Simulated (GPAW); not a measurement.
Worked example: self-consistent single point of InH (P6_3mc, 4 atoms in the cell) in GPAW.

Method: LDA (Perdew-Wang 92), GPAW PAW datasets LDA (gpaw-data 1.0.1) (plane waves; GPAW).

```yaml
crystal:
  lattice:
    - [3.43086, 0.00000, 0.00000]
    - [-1.71543, 2.97121, 0.00000]
    - [0.00000, 0.00000, 6.74451]
  atoms:
    - { symbol: In, position: [0.33333, 0.66667, 0.34358] }
    - { symbol: In, position: [0.66667, 0.33333, 0.84358] }
    - { symbol: H, position: [0.33333, 0.66667, 0.03142] }
    - { symbol: H, position: [0.66667, 0.33333, 0.53142] }
```

Reference input (self-consistent single point, DFT PBEsol, plane waves, GPAW PAW datasets PBEsol (made by gpaw-setup)): mode = pw; ecut = 800 eV; xc = PBEsol; kpts = 8 8 4; mesh shift (steps) = 0 0 0; occupations.name = methfessel-paxton; occupations.width = 0.136 eV; occupations.order = 0; nbands = -10; convergence.forces = 0.001 eV/Å; symmetry.symmorphic = false; symmetry.tolerance = 0.0005. This run's input differs from it in these lines:

```diff
@@ -15,3 +15,3 @@
 calc = GPAW(mode={'name': 'pw', 'ecut': 800},
-            xc='PBEsol',
+            xc='LDA',
             kpts={'size': (8, 8, 4), 'gamma': True},
```

Its files differ too (potentials: GPAW PAW datasets LDA (gpaw-data 1.0.1)).

Log, with long lists cut:

```
     iter     time        total  log10-change:
                         energy   eigst   dens  force
iter:   1 --:--:--   -12.633601
iter:   2 --:--:--   -12.555519   -2.00  -1.33
iter:   3 --:--:--   -12.166677   -1.91  -1.37
iter:   4 --:--:--   -12.165886   -3.65  -2.03
iter:   5 --:--:--   -12.161129c  -3.50  -2.03
iter:   6 --:--:--   -12.160147c  -4.10  -2.34
iter:   7 --:--:--   -12.159271c  -4.77  -2.77
iter:   8 --:--:--   -12.158642c  -4.33  -2.94
iter:   9 --:--:--   -12.158577c  -5.89  -3.50
iter:  10 --:--:--   -12.158570c  -6.10  -3.61
iter:  11 --:--:--   -12.158570c  -7.31  -4.14c
iter:  12 --:--:--   -12.158569c  -7.87c -4.17c
iter:  13 --:--:--   -12.158571c  -7.88c -4.17c -2.50
iter:  14 --:--:--   -12.158571c  -6.80  -4.14c
iter:  15 --:--:--   -12.158569c  -7.97c -4.13c -2.16
iter:  16 --:--:--   -12.158569c  -8.61c -4.14c -2.50
iter:  17 --:--:--   -12.158569c  -8.81c -4.18c -3.05c
Converged after 17 iterations.

Dipole moment: (-0.000000, 0.000000, 1.020218) |e|*Ang

Energy contributions relative to reference atoms: (reference = -319692.838760)

Kinetic:        +21.984057
Potential:      -21.886154
External:        +0.000000
XC:             -12.517244
Entropy (-ST):   -0.025030
Local:           +0.273287
SIC:             +0.000000
--------------------------
Free energy:    -12.171084
Extrapolated:   -12.158569

Showing only first 2 kpts
 Kpt  Band  Eigenvalues  Occupancy
  0    12     -0.55344    2.00000
  0    13      7.06251    0.00000
  0    14      9.63229    0.00000
  0    15     10.76893    0.00000

  1    12      0.80850    2.00000
  1    13      5.47844    0.00000
  1    14     10.26844    0.00000
  1    15     10.74009    0.00000

Fermi level: 4.69840

No gap
No difference between direct/indirect transitions
Energy (eV): -12.158569

Forces in eV/Ang:
  0 In    0.00000   -0.00000   -0.02536
  1 In    0.00000    0.00000   -0.02536
  2 H    -0.00000    0.00000    0.04254
  3 H     0.00000   -0.00000    0.04254

Stress tensor:
     0.024951    -0.000000     0.000000
    -0.000000     0.024951     0.000000
     0.000000     0.000000     0.026973
Stress (GPa, Voigt): [ 3.9976  3.9976  4.3216  0.      0.     -0.    ]
```

The run converged in 17 iterations. GPAW prints stress with tension positive. Against the reference run the pressure goes from -2.88 to -4.11 GPa and the largest force hardly changes (0.039 to 0.043 eV/Å).

The starting cell comes from a database of computed structures (which also holds hypothetical and non-ambient phases and stackings), without a prior relaxation at this level. With a pressure of about -4 GPa the cell is away from its equilibrium volume at this level.
